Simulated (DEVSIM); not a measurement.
Structure: Pt/Ta2O5/p-Si capacitor, at 300 K.

```csv
layer (left to right),material,thickness (nm),Na (cm⁻³)
1,Ta2O5,5.40,-
2,Si,650,7.7e17
```

Metal gate on the left, work function 5.6 eV. Fixed charge at the semiconductor interface -2.8e10 cm⁻² (in units of +e); no interface traps.

This is a model device: material constants are rounded textbook-type values typed into the input, and sizes, dopings and lifetimes were drawn at random. Values at 300 K; Nc and Nv go as T^1.5, mobilities as T to minus their exponent, the gap by Varshni's rule with the affinity fixed.

| parameter | Ta2O5 | Si |
|---|---|---|
| gap (eV) | 4.4 | 1.124 |
| affinity (eV) | 3.3 | 4.05 |
| permittivity | 24 | 11.7 |
| Nc (cm⁻³) | - | 2.86e19 |
| Nv (cm⁻³) | - | 3.1e19 |
| Varshni α (eV/K) | - | 0.000473 |
| Varshni β (K) | - | 636 |

DEVSIM, 1D Poisson equation in equilibrium, Boltzmann statistics, complete ionisation; no quantum confinement or tunnelling. Metal contacts follow the ideal Schottky-Mott rule: no Fermi-level pinning, no interface dipoles.

The temperature was swept, all else fixed.

| temperature (K) | threshold voltage (band bending 2φF) (V) | minimum of the low-frequency capacitance (μF/cm²) | flat-band voltage (V) |
|---|---|---|---|
| 250 | 1.61 | 0.256 | 0.49 |
| 300 | 1.58 | 0.272 | 0.52 |
| 350 | 1.55 | 0.282 | 0.56 |
| 400 | 1.53 | 0.297 | 0.60 |
| 450 | 1.50 | 0.321 | 0.64 |
| 500 | 1.47 | 0.339 | 0.68 |

From the first row to the last the threshold voltage (band bending 2φF) goes from 1.61 to 1.47. From the first row to the last the minimum of the low-frequency capacitance goes from 0.256 to 0.339.
